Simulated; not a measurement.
The starting structures come from a database of crystals and need not be the phases stable at ambient conditions.

By PBEsol, the system below comes out a metal.

Data:

```yaml
crystal:
  lattice:
    - [4.06669, 0.00000, 0.00000]
    - [-2.03335, 3.52186, 0.00000]
    - [2.03335, 1.17395, 3.32044]
  atoms:
    - { symbol: Fe, position: [0.00000, 0.50000, 0.50000] }
    - { symbol: Fe, position: [0.50000, 0.75000, 0.75000] }
    - { symbol: Fe, position: [0.50000, 0.25000, 0.25000] }
    - { symbol: Ge, position: [0.00000, 0.00000, 0.00000] }
```

Space group of this cell: Fm-3m. The cell is taken as given; by PBEsol its mean pressure is -11.1 GPa.

Signs of the converged moments (0: under 0.4 μB), in the order of the atoms: + + + 0.

Computed with PBEsol (plane waves, PAW).

The current runs along the normal of the first two printed vectors; no spin-orbit coupling. Scaled by the factor s: the length along the current (ions clamped). Meshes 20×20×20 and 30×30 across the current in all rows.

```csv
s,mean pressure (GPa),ballistic conductance per area (both spins) (× 10¹⁵ S/m²)
0.97,-6.4,0.76
1.00,-11.1,0.92
1.03,-14.6,?
```

Question: Take the slope of the ballistic conductance per area (both spins) against ln s from the two given rows, extrapolate to s = 1.03, and say what the run there gives.

Answer: Slope = (0.76 − 0.92) / ln 0.97 = 5.25 × 10¹⁵ S/m². The line gives 0.92 + (5.25) × ln 1.03 = 1.08 × 10¹⁵ S/m². The run gives 0.97 × 10¹⁵ S/m², 0.11 × 10¹⁵ S/m² under the line, 68 % of the predicted step.
